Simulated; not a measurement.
Consider the formation energy of BAs (P6₃/mmc) from the elements. Reaction: B (R-3m) + As (R-3m) → BAs (P6₃/mmc). Negative: the products are lower in energy. The value is per atom of the solid.

BAs (P6₃/mmc), 4 atoms in the cell; this is a structure built by hand that this text hasn't matched to a measured one, k-point mesh 12×12×4 on the run's own vectors.
```xyz
4
Lattice="3.3680 0.0000 0.0000 -1.6840 2.9168 0.0000 0.0000 0.0000 7.8500" Properties=species:S:1:pos:R:3 pbc="T T T"
B      0.0000     1.9445     1.9625
B      1.6840     0.9723     5.8875
As     0.0000     1.9445     5.8875
As     1.6840     0.9723     1.9625
```

B (R-3m), 12 atoms in the cell, k-point mesh 8×8×8 on the run's own vectors. Conventional cell: a = 4.861 Å, b = 4.861 Å, c = 12.462 Å, α = 90.00°, β = 90.00°, γ = 120.00°.

As (R-3m), 2 atoms in the cell, k-point mesh 12×12×12 on the run's own vectors. Conventional cell: a = b = 3.784 Å, c = 10.104 Å, α = β = 90.00°, γ = 120.00°.

All numbers come from an electronic-structure code, plane waves with PAW, the program's default PAW set, cutoff 420 eV, 500 eV for r2SCAN. The structures are at rest with PBE+D3(BJ); other levels are single points on them. HSE06 runs on coarser k-point meshes, mended by the PBE difference between the two meshes. Neutral cells; Fermi-Dirac smearing of at most 0.05 eV in the solids, energies taken to zero width. The lattices are those relaxed with PBE+D3(BJ), so at other levels the solids can be strained, which adds to the spread. A dispersion term (D3(BJ), or D4 for r2SCAN) was computed beside these levels and is taken off wherever the name lacks it. No zero-point or thermal terms. Cells are local rest points, mostly with their start's symmetry.

Task: Give the value at the level HSE06.

Result: 0.33 eV/atom, for B (R-3m) + As (R-3m) → BAs (P6₃/mmc).

Task: What do the other levels give, and how wide is the spread?

Result: 
```json
[
 {"Functional": "PBE", "value (eV/atom)": "0.37", "less HSE06": "0.04"},
 {"Functional": "PBE+D3(BJ)", "value (eV/atom)": "0.46", "less HSE06": "0.13"},
 {"Functional": "r2SCAN", "value (eV/atom)": "0.29", "less HSE06": "-0.04"}
]
```

The levels shown span 0.17 eV/atom, from r2SCAN (0.29) to PBE+D3(BJ) (0.46).
